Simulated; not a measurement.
The reference is Ge in the diamond structure (space group Fd-3m, No. 227).

```
CELL_PARAMETERS angstrom
      0.00000     2.83808     2.83808
      2.83808     0.00000     2.83808
      2.83808     2.83808     0.00000
ATOMIC_POSITIONS crystal
  Ge 0.50000 0.50000 0.50000
  Ge 0.75000 0.75000 0.75000
```

The other end (x = 1) is Sn in the diamond structure (space group Fd-3m, No. 227): 34.97 Å³/atom, gap zero.

Computed with DFT with PBEsol, PAW potentials and a 420 eV plane-wave cutoff, spin-orbit coupling left out.

Base values:

The volume per atom is 22.86 Å³.

Modification: Sn replaces 50.0 % of the Ge, ordered in a cell of 8 atoms (starting symmetry C2/m) and fully relaxed.

Tabulated Pauling electronegativity and covalent radius: Ge 2.01, 1.20 Å; Sn 1.96, 1.39 Å.

Starting cell:

```xyz
8
Lattice="0.0000 -3.0693 -3.0693 -3.0693 -3.0693 6.1385 -6.1385 3.0693 -3.0693" Properties=species:S:1:pos:R:3 pbc="T T T"
Ge    -6.1385    -3.0693     0.0000
Sn    -3.0693    -3.0693     3.0693
Ge    -6.1385     0.0000    -3.0693
Sn    -3.0693     0.0000     0.0000
Sn    -4.6039    -1.5346     1.5346
Ge    -7.6731    -1.5346    -1.5346
Sn    -4.6039     1.5346    -1.5346
Ge    -1.5346    -1.5346    -1.5346
```

Estimate the effect on the mixing energy and volume per atom.

The mixing energy is +0.03 eV/atom (to 0.01 eV only: unlike meshes or grids); the volume per atom rises by 5.66 Å³ (22.86 Å³ → 28.52 Å³).

These are small ordered cells, not random alloys; other orderings at the same x differ. Stability against distortions was not tested. The final runs are not spin-polarised. A zero or small gap of SnGe and Ge can be the functional's error rather than a property of the material.
